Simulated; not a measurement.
Starting geometry of a relaxation of a model of amorphous Si₃₄N₃₆, as a machine-learned potential (CHGNet) left it. It is a model cell: composition and starting density were chosen by hand, and all elements were melted together. Formal charges leave 28 electrons over.

```
N18Si17
1.0
    9.31062     0.00000     0.00000
    0.00000     9.31062     0.00000
    0.00000     0.00000     9.31062
Si N
34 36
Cartesian
  8.76495   3.33641   6.62810
  6.06795   6.52914   8.13765
  2.73842   5.09617   5.20311
  2.17558   1.95050   6.89003
  4.52078   1.56345   8.63339
  3.66874   8.33217   7.26614
  2.10122   8.89003   9.20196
  7.82258   3.25012   0.22548
  8.27030   5.99519   1.05946
  9.20973   5.43120   5.90886
  8.82637   7.62352   7.86900
  6.86018   3.07216   4.30889
  1.47879   4.03358   0.95428
  6.52692   4.99695   2.12433
  5.88788   3.34641   7.21497
  3.06536   3.87358   7.70094
  4.33354   7.97905   4.39167
  2.01548   6.07998   7.90961
  5.31413   2.36197   2.07931
  5.04650   7.03749   0.85724
  9.13414   3.16745   3.40603
  2.86799   0.52179   1.76659
  0.38527   1.68277   1.73469
  0.01909   8.31316   2.91381
  3.76678   4.95323   2.70909
  5.63500   5.16616   5.20485
  6.61161   8.54141   1.38864
  2.29344   0.08718   4.66172
  6.94868   0.30327   3.96762
  0.74725   5.28438   3.20712
  8.72430   0.71895   5.43761
  8.94196   0.85115   8.26516
  3.64667   3.04102   4.71121
  6.20977   9.19633   6.67597
  0.58097   8.99044   4.64999
  0.45420   1.72682   6.94915
  7.53001   3.38508   7.85133
  0.47686   8.77044   8.70186
  6.44281   3.42263   1.26695
  4.13371   3.28995   3.05298
  3.33245   9.02594   3.30402
  0.51249   6.47043   7.14973
  8.50872   1.66038   0.38187
  1.85306   2.36345   1.19820
  0.98458   0.09018   2.04208
  3.12654   5.37713   6.79341
  2.77932   7.49388   8.46589
  9.30404   6.66594   2.37339
  6.25264   1.73051   3.36214
  4.23509   6.08151   4.32643
  4.92339   5.54751   1.68091
  7.73104   6.69922   8.78936
  5.36556   3.34843   5.45001
  9.04904   4.46051   0.65417
  3.16597   8.26406   5.65456
  2.15137   5.07850   2.24274
  5.80931   8.74859   4.94366
  5.72262   1.33270   7.42274
  4.53408   3.29243   8.33374
  5.34175   7.95011   7.41325
  6.69571   4.81178   3.85368
  1.23504   5.75881   4.76601
  2.73953   1.67477   5.27128
  5.98023   5.35158   6.86696
  7.63774   8.65649   2.74692
  2.16144   4.68970   8.89013
  7.91397   2.34846   5.47654
  7.97498   9.04640   6.98732
  3.01619   0.66837   7.94218
  4.45653   1.26331   1.02907
```

Method: PBE, scalar-relativistic without spin-orbit coupling (plane waves to 420 eV, PAW). Sampling: the zone centre alone; Fermi-Dirac width 0.02 eV; no spin polarisation. The cell may change its volume, not its shape.

Neighbours within Si-Si 2.60 Å, Si-N 2.34 Å, N-N 1.70 Å count as bonded. Two cations that share two anions don't count as bonded, nor two that share one unless they lie closer than Si-Si 2.38 Å.

**Question.** What does the relaxation do?

**Answer.** The energy falls by 89 meV/atom in 26 steps, and the largest force component goes from 1.92 to 0.011 eV/Å. Self-consistency was reached. The volume changes by +4.6 %, to 844.4 Å³ (the energy change holds a step of up to some meV/atom where a fresh plane-wave basis is taken at the new cell). Stress components of up to 2.9 GPa stay. Mean coordination at one set of cut-offs (Si counts its Si neighbours as well as N): Si 3.97 to 3.97, N 3.14 to 3.08. A later run seeded with moments lost them.

**Question.** Which 6 atoms move most, and how (Å, apart from the cell's own change and a common shift)?

**Answer.** 
| atom | dx | dy | dz |
|---|---|---|---|
| Si22 | 0.91 | -0.89 | -0.18 |
| N52 | 0.36 | 0.40 | 0.62 |
| Si2 | -0.75 | -0.06 | -0.26 |
| Si27 | 0.47 | -0.08 | -0.57 |
| Si21 | -0.07 | 0.24 | -0.63 |
| N64 | 0.15 | 0.47 | -0.25 |
